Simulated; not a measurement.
## A self-consistent single point of SrLaCoO₄ (I4mm, 7 atoms in the cell) with the unnamed code

Method: PBEsol, PAW files made with PBE (plane waves; the unnamed code).

The input file:

Unnamed-code input:
```yaml
# SrLaCoO4
crystal:
  lattice:
    - [-1.92881500, 1.92881500, 6.30078500]
    - [1.92881500, -1.92881500, 6.30078500]
    - [1.92881500, 1.92881500, -6.30078500]
  atoms:
    - { symbol: Sr, position_ang: [0.00000000, -0.00000000, 8.08289903] }
    - { symbol: La, position_ang: [0.00000000, -0.00000000, 4.51829292] }
    - { symbol: Co, position_ang: [0.00000000, -0.00000000, 0.03629252], spin: 3.0 }
    - { symbol: O, position_ang: [-0.00000000, 1.92881500, 6.22883004] }
    - { symbol: O, position_ang: [1.92881500, 0.00000000, 6.22883004] }
    - { symbol: O, position_ang: [-0.00000000, 0.00000000, 10.54083526] }
    - { symbol: O, position_ang: [-0.00000000, 0.00000000, 2.16936028] }
basis:
  ecutwfc: 420.0 eV
kpoints:
  mp_grid:
    grid: [5, 5, 5]
hamiltonian:
  xc: pbesol
  pseudopotentials:
    paw: { folder: ./paw }
    kind: paw
magnetization:
  spin_polarized: true
scf:
  occupations:
    method: fermi_dirac
    width: 0.02 eV
output:
  forces: true
  eigenvalues: true
  stress: true
```

Log, with long lists cut:

```
WARN dft: RAYON_NUM_THREADS=1 ignored (pool sized by the plan → 1); use --threads N
basis.fft_grid_basis auto: the FFT boxes are laid along the combinations [[1, 0, 1], [0, 1, 1], [0, 0, 1]] of the cell's own vectors, 3.858, 3.858 and 6.866 Å …
Pseudopotentials: kind: paw
Pseudopotential: Sr, paw, valence charge 10
Pseudopotential: La, paw, valence charge 11
Pseudopotential: Co, paw, valence charge 17
Pseudopotential: O, paw, valence charge 6
Crystal: 7 atoms, lattice volume = 93.764 Å³
Basis set: ecut = 420 eV, 1865 PW (Γ), FFT grids on a1+a3, a2+a3, a3, exchange–correlation on 54×54×96 points (8 copies of the dense FFT grid, shifted against one another)
Bands: 40, of which v1, the nominal top of the filled ones, is band 31 counted from 1 (30 counted from 0)
Symmetry: 8 space group operations
Space group: I4mm (ITA 107), of the structure as read, at distance tolerance 4.5e-5 Å
Magnetic group: BNS 107.227 (UNI 887), of the structure as read, at distance tolerance 4.5e-5 Å
k-points: 18 of 125 (time reversal used)
PAW frozen core: Sr, regenerated for the run's functional, and the local potential with it
PAW frozen core: La, regenerated for the run's functional, and the local potential with it
PAW frozen core: Co, regenerated for the run's functional, and the local potential with it
PAW frozen core: O, regenerated for the run's functional, and the local potential with it
Initial density: superposition of atomic densities (chi_scale 0.1, normalization cell, long waves kept (reshape's long-wave potential 0.09 eV rms))
Starting moments: Σ|m| = 3 μB on 1 of 7 sites
Initial wavefunctions: pseudopotential atomic-orbital guess
Eigensolver: davidson
Functional: x = pbesol(κ = 0.804, μ = 0.12345679012345678), c = pbesol(β = 0.046)
SCF iter   1: F=—  HF=-16998.153579 eV  |F-HF|=—  |Δ(HF+E_count)|=         —  Δρ=5.19e-2 (↑4.26e-2 ↓5.19e-2)  dr2=8.55e0  dr2_m=2.29e-1  M=2.746 μB ∫|m|=2.758 μB  β_m=0.30  ethr=3.10e-3  ⟨swp⟩=8.3  Hψ=6766  notcnv=0
Mixer restart at iter 1: flushing history
all-band conjugate gradients solve this SCF's bands
preconditioner: auto → Resta (q_TF=auto, 2.547 Å⁻¹)
spin=Collinear: Resta preconditioning applied to the charge; magnetization (m = ρ↑ − ρ↓) channel mixes plain (no charge-response kernel on spin).
SCF iter   2: F=—  HF=-16996.964977 eV  |F-HF|=—  |Δ(HF+E_count)|=    1.19e0  Δρ=2.47e-2 (↑1.97e-2 ↓2.47e-2)  dr2=1.57e0  dr2_m=1.39e-1  M=2.720 μB ∫|m|=2.732 μB  β_m=0.39  ethr=3.10e-3  ⟨swp⟩=3.0  Hψ=2712  notcnv=0  defer=97
   [... lines left out ...]
SCF iter  11: F=—  HF=-16997.008001 eV  |F-HF|=—  |Δ(HF+E_count)|=   4.54e-6  Δρ=5.80e-5 (↑3.91e-5 ↓5.80e-5)  dr2=6.51e-6  dr2_m=1.31e-7  M=2.400 μB ∫|m|=2.442 μB  β_m=0.90  ethr=1.68e-8  ⟨swp⟩=2.0  Hψ=2352  notcnv=0  defer=114
SCF iter  12: F=—  HF=-16997.008001 eV  |F-HF|=—  |Δ(HF+E_count)|=   4.71e-7  Δρ=1.51e-5 (↑9.43e-6 ↓1.51e-5)  dr2=4.34e-7  dr2_m=2.04e-8  M=2.400 μB ∫|m|=2.442 μB  β_m=0.86  ethr=1.05e-8  ⟨swp⟩=2.3  Hψ=2125  notcnv=0  defer=114
SCF iter  13: F=—  HF=-16997.008001 eV  |F-HF|=—  |Δ(HF+E_count)|=   2.20e-8  Δρ=3.65e-6 (↑2.06e-6 ↓3.65e-6)  dr2=2.35e-8  dr2_m=9.88e-10  M=2.400 μB ∫|m|=2.442 μB  β_m=0.90  ethr=7.00e-10  ⟨swp⟩=2.1  Hψ=2303  notcnv=0  defer=114
SCF iter  14: F=-16997.008001 eV  HF=-16997.008001 eV  |F-HF|=8.88e-9  |Δ(HF+E_count)|=   8.22e-9  Δρ=2.37e-6 (↑1.50e-6 ↓2.37e-6)  dr2=1.16e-8  dr2_m=2.96e-10  M=2.400 μB ∫|m|=2.442 μB  ethr=3.79e-11  ⟨swp⟩=9.8  Hψ=6718  notcnv=0
SCF 1 converged in 14 iterations: F = -16997.008001 eV  dr2 = 1.16e-8
Crystal: 7 atoms, lattice volume = 93.764 Å³
Initial density: read from a saved state, or passed on in memory by an earlier SCF of this step, an earlier step, the calling program or the single point that …
Starting moments: Σ|m| = 3 μB on 1 of 7 sites; this step starts from the density that it was given
Initial wavefunctions: those read from a saved state, or passed on in memory by an earlier step or the calling program
iter 1 solved again at ethr=1.87e-11 eV; its pass at ethr=1.61e-6 eV (dr2=1.16e-8 eV) is discarded
SCF iter   1: F=—  HF=-16997.008001 eV  |F-HF|=—  |Δ(HF+E_count)|=         —  Δρ=2.37e-6 (↑1.51e-6 ↓2.37e-6)  dr2=1.16e-8  dr2_m=2.97e-10  M=2.400 μB ∫|m|=2.442 μB  ethr=1.87e-11  ⟨swp⟩=1.0  Hψ=7299  notcnv=0
preconditioner: auto → Kerker (q_TF=auto, 2.547 Å⁻¹)
spin=Collinear: Kerker preconditioning applied to the charge; magnetization (m = ρ↑ − ρ↓) channel mixes plain (no charge-response kernel on spin).
SCF iter   2: F=—  HF=-16997.262768 eV  |F-HF|=—  |Δ(HF+E_count)|=   2.55e-1  Δρ=2.26e-2 (↑1.68e-2 ↓2.26e-2)  dr2=1.58e0  dr2_m=2.71e-2  M=0.986 μB ∫|m|=1.069 μB  ethr=1.61e-6  ⟨swp⟩=1.8  Hψ=9430  notcnv=0
SCF iter   3: F=—  HF=-16997.027288 eV  |F-HF|=—  |Δ(HF+E_count)|=   2.35e-1  Δρ=3.99e-3 (↑3.62e-3 ↓3.99e-3)  dr2=4.83e-2  dr2_m=1.57e-3  M=0.802 μB ∫|m|=0.924 μB  ethr=1.61e-6  ⟨swp⟩=1.7  Hψ=6111  notcnv=0
SCF iter   4: F=—  HF=-16997.017916 eV  |F-HF|=—  |Δ(HF+E_count)|=   9.37e-3  Δρ=3.90e-4 (↑3.90e-4 ↓3.65e-4)  dr2=2.98e-4  dr2_m=2.98e-5  M=0.800 μB ∫|m|=0.925 μB  ethr=1.61e-6  ⟨swp⟩=1.0  Hψ=4477  notcnv=0
SCF iter   5: F=—  HF=-16997.017861 eV  |F-HF|=—  |Δ(HF+E_count)|=   5.51e-5  Δρ=4.58e-5 (↑3.86e-5 ↓4.58e-5)  dr2=4.52e-6  dr2_m=1.43e-7  M=0.800 μB ∫|m|=0.926 μB  ethr=6.35e-7  ⟨swp⟩=1.0  Hψ=3168  notcnv=0
   [... lines left out ...]
Crystal: 7 atoms, lattice volume = 93.764 Å³
preconditioner: auto → Kerker (q_TF=auto, 2.547 Å⁻¹)
spin=Collinear: Kerker preconditioning applied to the charge; magnetization (m = ρ↑ − ρ↓) channel mixes plain (no charge-response kernel on spin).
Crystal: 7 atoms, lattice volume = 93.764 Å³
preconditioner: auto → Kerker (q_TF=auto, 2.547 Å⁻¹)
spin=Collinear: Kerker preconditioning applied to the charge; magnetization (m = ρ↑ − ρ↓) channel mixes plain (no charge-response kernel on spin).
Absolute magnetization: 0.9318 μB (∫|ρ↑−ρ↓|, with the PAW one-centre terms)
Free energy (F): -16997.017860 eV
Fermi energy:    11.311736 eV
   [... lines left out ...]
--- Stress (GPa, compression-positive) ---
       -9.748333       0.000000       0.000000
        0.000000      -9.748333       0.000000
        0.000000       0.000000     -12.123796
  P = ⅓ Tr σ = -10.5402 GPa (-105.402 kbar)
  The stress holds the Pulay correction. Without it, at fixed plane waves, as pw.x and ABINIT print it: P = -10.8972 GPa
--- Band table (eV; the first three rows and the last of 36) ---
  k-point 0 ↑: bands = ["-84.2524", "-47.7524", "-47.7524", "-47.4834", "-22.3078", "-20.1794", "-7.9100", "-6.3279", "-6.3042", "-6.0005", "-4.3042", "-4.3042", "-3.9031", "-3.7080", "-3.7080", "-2.7856", "6.2516", "6.2516", "6.6974", "7.0418", [...]
  k-point 1 ↑: bands = ["-84.2524", "-47.7525", "-47.7525", "-47.4833", "-22.2902", "-20.1347", "-7.6458", "-6.5979", "-6.5470", "-6.2599", "-4.3910", "-4.1152", "-3.9211", "-3.6575", "-3.3409", "-2.8941", "5.3900", "6.0728", "6.3881", "6.9768", [...]
  k-point 2 ↑: bands = ["-84.2525", "-47.7528", "-47.7528", "-47.4832", "-22.2634", "-20.0653", "-7.1829", "-6.9857", "-6.3516", "-6.1888", "-4.6080", "-4.3477", "-4.1588", "-3.6587", "-3.5781", "-3.1922", "4.3655", "5.5717", "5.8708", "6.8295", [...]
  k-point 17 ↓: bands = ["-83.3145", "-46.7812", "-46.7809", "-46.6836", "-22.2972", "-20.1577", "-7.8763", "-6.5131", "-6.3620", "-5.8583", "-4.3021", "-4.2704", "-4.1443", "-3.6426", "-3.3320", "-2.9669", "5.9045", "6.3766", "6.8817", "7.2896", [...]
```

The run converged, with 28 iterations in all over 3 SCF loops.

The starting cell comes from a database of computed structures (which also holds hypothetical and non-ambient phases and stackings), without a prior relaxation at this level. The moments shrank to a small part of their start, a low-spin state that need not be the lowest. With a pressure of about -11 GPa the cell is away from its equilibrium volume at this level. The unnamed code's pressure includes its estimate of the finite-basis (Pulay) stress.

Cost on one core of a shared machine: roughly 60 s.
